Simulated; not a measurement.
**A computed series for GaN: element substitutions**

Consider GaN in the wurtzite structure (space group P6_3mc, No. 186).

```yaml
crystal:
  lattice:
    - [3.18330, 0.00000, 0.00000]
    - [-1.59165, 2.75682, 0.00000]
    - [0.00000, 0.00000, 5.18388]
  atoms:
    - { symbol: Ga, position: [0.66667, 0.33333, 0.00099] }
    - { symbol: Ga, position: [0.33333, 0.66667, 0.50099] }
    - { symbol: N, position: [0.66667, 0.33333, 0.62421] }
    - { symbol: N, position: [0.33333, 0.66667, 0.12421] }
```

Each row replaces one element on all its sites; cell and atoms are relaxed.

Computed with an electronic-structure code, r2SCAN, PAW, cutoff 500 eV, scalar-relativistic without spin-orbit coupling, earlier PAW set.

| change | band gap | lattice parameter a | gap character | c/a ratio | width of the top valence band |
|---|---|---|---|---|---|
| base | 2.35 eV | 3.183 Å | direct at Γ | 1.628 | 2.85 eV |
| Ga → B | 5.74 eV | 2.543 Å | indirect, Γ → K | 1.654 | 5.63 eV |
| Ga → Al | 4.87 eV | 3.107 Å | direct at Γ | 1.602 | 2.41 eV |
| N → Sb | 0.41 eV | 4.321 Å | direct at Γ | 1.650 | 2.87 eV |
| N → B | zero | – | – | – | – |

With Sb present, leaving out spin-orbit coupling can change the band edges. Stability against distortions was not tested. As relaxed here, GaB is a hypothetical phase, not in the database extracts checked. For GaSb in this form, whether it has been made was not checked. The final runs are not spin-polarised. GaB (to P6_3/mmc) changed shape or symmetry markedly on relaxing and may have left the parent's structure type. Wurtzite is not the structure that GaSb (zinc blende) or BN (layered hexagonal) normally has at room temperature and ambient pressure. Labels are those of the standard path for the cell's own space group.
